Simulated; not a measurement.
Start of a relaxation of (Ru,Co) alloy cell CoRu7 (hexagonal close-packed start) (started ferromagnetic), prepared with a machine-learned potential:

```
CELL_PARAMETERS angstrom
     -0.00289    -4.69041    -4.27760
      0.00289     4.69041    -4.27760
      5.41357     0.00334     4.27760
ATOMIC_POSITIONS crystal
  Ru 0.56979 0.40649 0.24455
  Ru 0.21061 0.54787 0.00512
  Ru 0.70725 0.04451 0.00512
  Ru 0.33259 0.16255 0.75344
  Ru 0.45399 0.78423 0.49649
  Ru 0.96226 0.29251 0.49649
  Ru 0.08805 0.92476 0.24455
  Ru 0.84089 0.67084 0.75344
  Ru 0.53628 0.20714 0.49342
  Co 0.16490 0.33016 0.24506
  Ru 0.66371 0.83627 0.24997
  Co 0.29152 0.95882 0.00033
  Ru 0.41329 0.58434 0.74763
  Ru 0.92467 0.08640 0.76107
  Ru 0.04258 0.70482 0.49740
  Ru 0.79763 0.45830 0.00594
```
Starting moments (μB, in the order of the record's atoms Ru Ru Ru Ru Ru Ru Ru Ru Ru Co Ru Co Ru Ru Ru Ru): 0.0 0.0 0.0 0.0 0.0 0.0 0.0 0.0 0.0 1.7 0.0 1.7 0.0 0.0 0.0 0.0.

The numbers are results of r2SCAN (plane waves to 500 eV, PAW), not measurements. No spin–orbit coupling. Its k-point mesh 6×6×6, Fermi–Dirac width 0.05 eV.

Held fixed: nothing of the cell; free forces relaxed under 0.03 eV/Å.

### Question
What does it relax into, and how much energy is released?

### Answer
The energy falls by 0.340 eV, and the end has space group Cm, which the start had and the run cannot lower.

```
CELL_PARAMETERS angstrom
     -0.00948    -4.64985    -4.23053
      0.00948     4.64985    -4.23053
      5.36684     0.01094     4.23053
ATOMIC_POSITIONS crystal
  Ru 0.57873 0.41474 0.24741
  Ru 0.20892 0.54357 0.00020
  Ru 0.70663 0.04128 0.00020
  Ru 0.33577 0.16750 0.75371
  Ru 0.45729 0.78939 0.49642
  Ru 0.95703 0.28913 0.49642
  Ru 0.08267 0.91868 0.24741
  Ru 0.83621 0.66794 0.75371
  Ru 0.54124 0.21016 0.50139
  Co 0.16676 0.33099 0.24775
  Ru 0.66558 0.83331 0.24889
  Co 0.29222 0.95996 0.00218
  Ru 0.41444 0.58279 0.74723
  Ru 0.92008 0.08384 0.75392
  Ru 0.04175 0.70751 0.49926
  Ru 0.79467 0.45921 0.00388
```
Starting moments (μB, in the order of the record's atoms Ru Ru Ru Ru Ru Ru Ru Ru Ru Co Ru Co Ru Ru Ru Ru): 0.0 0.0 0.0 0.0 0.0 0.0 0.0 0.0 0.0 1.7 0.0 1.7 0.0 0.0 0.0 0.0.
